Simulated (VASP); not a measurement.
# TaC: transverse stress against strain

TaC (rock salt, Fm-3m, 10.804 Å³/atom and stress up to 0.06 GPa in the relaxed cell, cube axes along x, y and z) under a strain ε along a cube axis (axis z), the other axes held. LDA in VASP (plane waves, PAW), 600 eV, 18×18×18 Γ-centred mesh, Methfessel-Paxton smearing 0.10 eV; ions are relaxed, or left where forces stay under 0.02 eV/Å, within the symmetry of each cell. Stress is positive for a compressed cell.

Here s stands for strain and y for stress xx.

| strain (%) | stress xx (GPa) |
|---|---|
| -3.00 | ? |
| -1.50 | 2.53 |
| -1.00 | 1.67 |
| -0.50 | 0.80 |
| 0.00 | -0.06 |
| 0.50 | -0.86 |
| 1.00 | -1.60 |
| 1.50 | -2.29 |

Question: Fit y against s with a straight line, and predict the withheld value at s = -3.00.

Answer: Means: s 0, y 0.027. About the means, the sum of products is -11.330 and the sum of squares of s is 7.0000; the slope is their ratio. Least squares gives y = 0.027 - 1.6186·s. Residuals (row less fit): 0.075, 0.024, -0.036, -0.087, -0.078, -0.008, 0.111; standard error 0.082 (degrees of freedom: 5). The slope gives the elastic constant C12 = about 160 GPa. At the withheld row, y = 0.027 - 1.6186 × (-3.0) = 4.883 GPa. The calculation gives 4.73 GPa, 0.153 GPa below the prediction (2.2 % of the range of y in the table). The row lies outside the fitted rows, so this is an extrapolation. From the scatter of the fitted rows alone, a prediction at this place has a standard error of 0.128 GPa, so the miss is 1.2 times that.

A polynomial of degree 2 through the 12 other runs of the series gives 5.15 there. In a metal these values are sensitive to mesh and smearing; energies are taken to zero smearing, stresses follow the free energy. For TaC: the electron count is odd and the run is not spin-polarised, which forces a metal. Rows are the converged runs of the series near zero and its far end, less any whose ions stayed unrelaxed beside relaxed ones; series whose fitted rows scatter by over a few per cent of the range, as at a crossing or softening among them, aren't shown in this form. Most that stay on the fit to the last digits aren't either.
